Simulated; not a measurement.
SiS₂ (Ibam, No. 72) was calculated with HSE06 (plane waves, PAW).

Numerical settings: plane-wave cutoff 500 eV, 6×6×6 k mesh, Fermi–Dirac smearing 0.05 eV, scalar-relativistic PAW data made under PBE.

Cell (relaxed at this level):

```xyz
6
Lattice="-2.7806 3.1456 5.4375 2.7806 -3.1456 5.4375 2.7806 3.1456 -5.4375" Properties=species:S:1:pos:R:3 pbc="T T T"
Si     4.1709     0.0000     0.0000
Si     1.3903     0.0000     0.0000
S      2.7806     2.0019     4.2970
S      2.7806     1.1437    -1.1404
S      0.0000     2.0019     6.5779
S      0.0000     1.1437     1.1404
```

Task: Estimate the band gap that the calculation returns.

Result: 
band gap: 4.26 eV (on the SCF k mesh)

Note: exact exchange on metals is sensitive to the k mesh and can open a false gap; the volume lies 29 % above that of the published cell; the cell has widely spaced layers and the level no dispersion term, so their spacing and the moduli can rest on weak binding.

Static lattice: no zero-point or thermal effects.

The program is a first-principles code.
